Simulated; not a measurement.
O2 on the (0001) surface of alpha quartz (every outer O closed by H; a constructed slab, bottom: O), one in a cell of 22 Å², energies for each. Energies are against O2(g), without zero-point or thermal terms; each row is named by its start (#2, #3: further inequivalent places of a kind).

Host crystal: alpha quartz, with a band gap (PBE, scalar-relativistic without spin-orbit coupling).

These are PBE with D3(BJ) dispersion (plane waves to 420 eV, PAW) values and carry that method's errors.

Slab: 23 atoms counting the O2, 9.4 Å thick at the start with caps and adatoms under the adsorbate (thin: gaps and levels are the slab's own); k 5x5x1, smearing 0.01 eV, dipole-corrected; 10 atoms held, the rest relaxed; each run with such symmetry as its start has; spin-polarised from one start with parallel moments (other orders not tried), no spin-orbit, no U.

A negative adsorption energy means that the adsorbate is more stable on the surface than in its reference. Starts that drift may end in the same place. Heights count from the host atoms within 0.3 Å of the top one. Heights and nearest-atom distances are those of the O atom of O2 that started nearer the surface; in top H #2 the molecule turned over, so this is its upper atom and the other O lies well below the listed height.

```csv
starting site,E_ads (eV),height (Å),nearest host atom (Å),bonded to,change of the vacuum step (eV),lateral drift (Å),moment (μB)
top H,-0.08,2.85,H 2.92,none within bonding distance,-0.05,1.0,2.0
top O,-0.07,3.30,O 3.30,none within bonding distance,0.01,0.4,2.0
top H #2,-0.11,2.83,H 3.26,none within bonding distance,-0.13,1.6,2.0
```
